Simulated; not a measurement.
Starting geometry of a relaxation of a model of amorphous B40C8H24, as a machine-learned potential (CHGNet) left it. It is a model cell: composition and starting density were chosen by hand, and all elements were melted together.

```yaml
crystal:
  lattice:
    - [8.58588, 0.00000, 0.00000]
    - [0.00000, 8.58588, 0.00000]
    - [0.00000, 0.00000, 8.58588]
  atoms:
    - { symbol: B, position: [0.26193, 0.58856, 0.01288] }
    - { symbol: B, position: [0.50025, 0.18061, 0.69641] }
    - { symbol: B, position: [0.06394, 0.02245, 0.37520] }
    - { symbol: B, position: [0.98180, 0.77577, 0.95257] }
    - { symbol: B, position: [0.30562, 0.38855, 0.30846] }
    - { symbol: B, position: [0.77174, 0.76578, 0.98967] }
    - { symbol: B, position: [0.12789, 0.33441, 0.19593] }
    - { symbol: B, position: [0.25995, 0.52095, 0.46724] }
    - { symbol: B, position: [0.96550, 0.25199, 0.84263] }
    - { symbol: B, position: [0.33101, 0.15078, 0.60032] }
    - { symbol: B, position: [0.12068, 0.26301, 0.00791] }
    - { symbol: B, position: [0.85324, 0.85445, 0.61509] }
    - { symbol: B, position: [0.23888, 0.30630, 0.48300] }
    - { symbol: B, position: [0.27383, 0.60717, 0.64209] }
    - { symbol: B, position: [0.28125, 0.89328, 0.83372] }
    - { symbol: B, position: [0.92520, 0.17016, 0.40766] }
    - { symbol: B, position: [0.11384, 0.21845, 0.35777] }
    - { symbol: B, position: [0.08613, 0.60306, 0.90310] }
    - { symbol: B, position: [0.35477, 0.79511, 0.67190] }
    - { symbol: B, position: [0.86058, 0.87984, 0.83644] }
    - { symbol: B, position: [0.38493, 0.34258, 0.85192] }
    - { symbol: B, position: [0.00504, 0.50908, 0.22364] }
    - { symbol: B, position: [0.09149, 0.95188, 0.87786] }
    - { symbol: B, position: [0.66462, 0.78235, 0.81416] }
    - { symbol: B, position: [0.24495, 0.97693, 0.64526] }
    - { symbol: B, position: [0.36170, 0.77347, 0.01372] }
    - { symbol: B, position: [0.17183, 0.78409, 0.96746] }
    - { symbol: B, position: [0.77870, 0.24060, 0.30811] }
    - { symbol: B, position: [0.27463, 0.50477, 0.82256] }
    - { symbol: B, position: [0.95059, 0.47335, 0.56314] }
    - { symbol: B, position: [0.92389, 0.57572, 0.04977] }
    - { symbol: B, position: [0.53122, 0.81139, 0.50740] }
    - { symbol: B, position: [0.03157, 0.28877, 0.52879] }
    - { symbol: B, position: [0.08718, 0.62612, 0.54580] }
    - { symbol: B, position: [0.15514, 0.63172, 0.32162] }
    - { symbol: B, position: [0.46204, 0.79783, 0.85178] }
    - { symbol: B, position: [0.09111, 0.51838, 0.72166] }
    - { symbol: B, position: [0.94597, 0.35857, 0.34730] }
    - { symbol: B, position: [0.08041, 0.45478, 0.04056] }
    - { symbol: B, position: [0.54460, 0.87478, 0.69556] }
    - { symbol: C, position: [0.74928, 0.57858, 0.00660] }
    - { symbol: C, position: [0.68912, 0.76573, 0.62491] }
    - { symbol: C, position: [0.02087, 0.80205, 0.55132] }
    - { symbol: C, position: [0.01476, 0.34580, 0.69576] }
    - { symbol: C, position: [0.04283, 0.11649, 0.94919] }
    - { symbol: C, position: [0.54784, 0.33865, 0.77113] }
    - { symbol: C, position: [0.21394, 0.51081, 0.18780] }
    - { symbol: C, position: [0.11710, 0.92510, 0.51973] }
    - { symbol: H, position: [0.42732, 0.34239, 0.25912] }
    - { symbol: H, position: [0.56320, 0.05039, 0.73087] }
    - { symbol: H, position: [0.50151, 0.68933, 0.44265] }
    - { symbol: H, position: [0.20042, 0.75897, 0.28692] }
    - { symbol: H, position: [0.40966, 0.83413, 0.12867] }
    - { symbol: H, position: [0.81382, 0.49431, 0.57288] }
    - { symbol: H, position: [0.66368, 0.54236, 0.09350] }
    - { symbol: H, position: [0.81323, 0.01103, 0.84920] }
    - { symbol: H, position: [0.64643, 0.32616, 0.85078] }
    - { symbol: H, position: [0.74368, 0.20282, 0.17717] }
    - { symbol: H, position: [0.47896, 0.16544, 0.54839] }
    - { symbol: H, position: [0.35692, 0.24564, 0.95145] }
    - { symbol: H, position: [0.28142, 0.29405, 0.62607] }
    - { symbol: H, position: [0.05821, 0.96104, 0.25016] }
    - { symbol: H, position: [0.52807, 0.92037, 0.41942] }
    - { symbol: H, position: [0.68080, 0.63851, 0.61500] }
    - { symbol: H, position: [0.00070, 0.64813, 0.29022] }
    - { symbol: H, position: [0.95626, 0.08694, 0.03984] }
    - { symbol: H, position: [0.57038, 0.43326, 0.68883] }
    - { symbol: H, position: [0.73991, 0.84884, 0.09807] }
    - { symbol: H, position: [0.66297, 0.28064, 0.37761] }
    - { symbol: H, position: [0.84090, 0.28757, 0.89381] }
    - { symbol: H, position: [0.72210, 0.52213, 0.89660] }
    - { symbol: H, position: [0.83282, 0.98875, 0.57104] }
```

The numbers are results of PBE, scalar-relativistic without spin-orbit coupling (plane waves to 420 eV, PAW), not measurements. Sampling: one k-point at (1/4, 1/4, 1/4); Fermi-Dirac width 0.05 eV; no spin polarisation. The cell is held.

Cut-offs for bonds: B-B 2.08 Å, B-C 1.96 Å, B-H 1.42 Å, C-C 1.66 Å, C-H 1.32 Å, H-H 0.90 Å.

**Question.** What does the relaxation do?

**Answer.** The energy falls by 118 meV/atom in 65 steps, and the largest force component goes from 1.68 to 0.024 eV/Å. Self-consistency was reached. Stress components of up to 2.5 GPa stay. Mean coordination at one set of cut-offs (metal atoms count anions alone where O, N, F or Cl are present): B 5.25 to 5.42, C 4.12 to 4.12, H 1.12 to 1.17.

**Question.** Which 6 atoms move most, and how (Å, apart from the cell's own change and a common shift)?

**Answer.** 
```csv
atom,dx,dy,dz
H57,-1.74,-1.27,1.48
H67,0.11,-1.78,1.64
H51,0.34,-1.73,1.47
H50,-0.26,-1.35,-1.65
H63,0.16,-2.09,0.41
B32,-0.58,-1.85,0.54
```
